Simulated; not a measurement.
System: TiGeO₃ (model structure, started from the PbTiO3 type, P4mm, No. 99, 5 atoms in the cell). Method: PBEsol (PAW).

Numerical settings: plane-wave cutoff 520 eV, 8×8×8 k mesh, Fermi–Dirac smearing 0.01 eV, no spin polarisation, scalar-relativistic PAW data made under PBE.

Cell (relaxed at this level):

TiGeO3 is taken in the tetragonal space group P4mm (No. 99), Pearson symbol tP5. Lattice parameters: a = b = 3.716 Å, c = 4.481 Å, α = β = γ = 90.00°. Ti on 1b sees 1 O at 1.699 Å and 4 O at 1.960 Å and 1 O at 2.782 Å. Ge on 1a is coordinated by 4 O at 2.189 Å. O1 on 2c is surrounded by 2 Ti at 1.960 Å and 2 Ge at 2.189 Å. O2 on 1b is coordinated by 1 Ti at 1.699 Å and 1 Ti at 2.782 Å (linear). (Neighbours: up to the widest gap in distance over summed covalent radii, below 1.35, at either atom; cation-cation and far metal-metal contacts left out.)

Task: Give the computed band gap, Γ–Γ gap and bulk modulus B0.

Result: 
* **band gap**: 1.55 eV (on the SCF k mesh)
* **Γ–Γ gap**: 3.67 eV
* **bulk modulus B0**: 60.8 GPa

Note: the bulk modulus is −V dP/dV from two relaxed cells at ±2 % in volume; the relaxation could raise the start's symmetry but not lower it, so the cell can be a saddle point.

Spin–orbit coupling is not included.

Computed values are for the static lattice.

A model structure was made by putting elements into a prototype or built by hand; it is no filed structure, need not be a known phase, and can be a saddle point held by its symmetry.
